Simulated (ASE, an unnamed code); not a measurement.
A thermal frame of CoSi2, cell Co32Si64, brought to this temperature after a much hotter stage [in the CHGNet run: it was liquid; mean temperature 2004 K (target 2000 K); density 4.34 g/cm³, volume +14 % from the start crystal's; mean pressure -0.5 GPa against a target of 0], from MD with the machine-learned potential CHGNet 0.3.0 in ASE at 2000 K. DFT level: PBE (plane waves, PAW; the unnamed code).

```
Quantity                                           Value
-----------------  -------------------------------------
plane-wave cutoff                                 420 eV
k-points                      one point, (1/4, 1/4, 1/4)
Fermi-Dirac width                               0.172 eV
spin               not polarised; no spin-orbit coupling
```

A check of the k-sampling: on the last frame of the same run a denser mesh moved the PBE forces by 0.032 eV/Å rms, the static pressure by 0.01 GPa and the free energy by 0 meV/atom.

```
CELL_PARAMETERS angstrom
     11.20947     0.00000     0.00000
      0.00000    11.20947     0.00000
      0.00000     0.00000    11.20947
ATOMIC_POSITIONS crystal
  Co 0.03358 0.68160 0.01297
  Si 0.39104 0.45339 0.03471
  Si 0.14678 0.12723 0.63875
  Co 0.99293 0.06520 0.38130
  Si 0.01610 0.25736 0.43669
  Si 0.34244 0.19053 0.96840
  Co 0.33269 0.03960 0.61755
  Si 0.42724 0.35017 0.22868
  Si 0.20740 0.30839 0.26426
  Co 0.15507 0.14153 0.08126
  Si 0.51355 0.08880 0.57666
  Si 0.46286 0.60735 0.34802
  Co 0.01857 0.04146 0.75128
  Si 0.98140 0.40856 0.76868
  Si 0.04372 0.17982 0.91464
  Co 0.98924 0.43228 0.33586
  Si 0.93540 0.19247 0.64014
  Si 0.21089 0.36736 0.46831
  Co 0.35795 0.78413 0.90893
  Si 0.28692 0.11455 0.45234
  Si 0.34926 0.26749 0.67842
  Co 0.06071 0.35089 0.59418
  Si 0.07678 0.94187 0.09200
  Si 0.36234 0.07111 0.15985
  Co 0.90206 0.49778 0.94258
  Si 0.19150 0.05639 0.28873
  Si 0.13922 0.78567 0.58887
  Co 0.09517 0.83034 0.40011
  Si 0.13062 0.53610 0.97313
  Si 0.25890 0.84487 0.24918
  Co 0.40415 0.34602 0.85321
  Si 0.35081 0.97196 0.91889
  Si 0.55143 0.48552 0.87377
  Co 0.36168 0.58377 0.86972
  Si 0.24430 0.70811 0.06047
  Si 0.40432 0.88067 0.47511
  Co 0.30754 0.46863 0.32260
  Si 0.18550 0.92096 0.73065
  Si 0.02288 0.60295 0.78119
  Co 0.96455 0.71976 0.64233
  Si 0.16222 0.60917 0.36877
  Si 0.99571 0.80543 0.81192
  Co 0.14695 0.01464 0.91515
  Si 0.42600 0.89765 0.74397
  Si 0.43125 0.31559 0.44861
  Co 0.27669 0.73344 0.45344
  Si 0.22912 0.43691 0.77035
  Si 0.41749 0.69850 0.68441
  Co 0.53423 0.28632 0.02985
  Si 0.63124 0.25432 0.27900
  Si 0.74275 0.10871 0.42268
  Co 0.44761 0.15527 0.30219
  Si 0.85059 0.05927 0.21667
  Si 0.81128 0.33409 0.83535
  Co 0.82443 0.72332 0.18567
  Si 0.10902 0.33167 0.07697
  Si 0.97241 0.21405 0.17266
  Co 0.74014 0.96010 0.03342
  Si 0.89585 0.80225 0.33597
  Si 0.83036 0.31653 0.38417
  Co 0.61360 0.96109 0.67993
  Si 0.57173 0.23738 0.83619
  Si 0.70396 0.09789 0.79476
  Co 0.52942 0.34104 0.64580
  Si 0.56673 0.49242 0.53556
  Si 0.64301 0.76916 0.28891
  Co 0.80772 0.94119 0.80648
  Si 0.94024 0.63813 0.46285
  Si 0.98525 0.95230 0.54869
  Co 0.61096 0.25529 0.47911
  Si 0.84726 0.14723 0.95915
  Si 0.70485 0.26937 0.65226
  Co 0.59025 0.67853 0.85837
  Si 0.51118 0.94866 0.30687
  Si 0.76409 0.49856 0.42994
  Co 0.46332 0.77504 0.20953
  Si 0.47027 0.63855 0.01912
  Si 0.65996 0.13709 0.07600
  Co 0.75607 0.41138 0.21739
  Si 0.55149 0.92713 0.05446
  Si 0.66770 0.56801 0.21391
  Co 0.63849 0.74567 0.08408
  Si 0.88470 0.51600 0.14479
  Si 0.05138 0.75740 0.20500
  Co 0.52159 0.72174 0.51157
  Si 0.63563 0.85568 0.87310
  Si 0.62856 0.67044 0.67209
  Co 0.21009 0.65438 0.73468
  Si 0.27846 0.58682 0.56268
  Si 0.66117 0.88756 0.49173
  Co 0.69730 0.48462 0.69189
  Si 0.80561 0.85646 0.63954
  Si 0.85329 0.55899 0.65291
  Co 0.70524 0.95097 0.29410
  Si 0.76008 0.60180 0.84912
  Si 0.86975 0.81870 0.02412
```

Forces from the machine-learned potential CHGNet 0.3.0 on some atoms (eV/Å):

```json
[
 {"atom": "Si6", "Fx Fy Fz": "-0.280 -0.166 0.362"},
 {"atom": "Co7", "Fx Fy Fz": "-0.725 -0.552 1.010"},
 {"atom": "Si20", "Fx Fy Fz": "1.483 1.110 -0.013"},
 {"atom": "Co40", "Fx Fy Fz": "-0.832 0.652 -1.171"},
 {"atom": "Si41", "Fx Fy Fz": "-1.482 -0.807 -1.160"},
 {"atom": "Co43", "Fx Fy Fz": "1.070 -1.500 0.216"},
 {"atom": "Si56", "Fx Fy Fz": "0.361 1.891 -0.931"},
 {"atom": "Si59", "Fx Fy Fz": "-0.322 1.890 1.666"},
 {"atom": "Co67", "Fx Fy Fz": "2.002 -0.481 2.259"},
 {"atom": "Co73", "Fx Fy Fz": "-2.612 -0.767 0.735"}
]
```

Task: Give the DFT forces on the same atoms (eV/Å), the static pressure (no kinetic part).

Result: 
```
atom              Fx Fy Fz
----  --------------------
Si6   -0.074 -0.545 -0.046
Co7    -0.664 -0.463 1.185
Si20    0.994 1.310 -0.442
Co40   -1.215 0.145 -0.645
Si41  -2.199 -0.841 -1.391
Co43   0.800 -2.077 -0.004
Si56    0.096 2.088 -0.915
Si59    -0.113 1.851 1.976
Co67    1.096 -0.157 2.390
Co73   -2.048 -1.168 0.522
```
static pressure (no kinetic part): 1.34 GPa
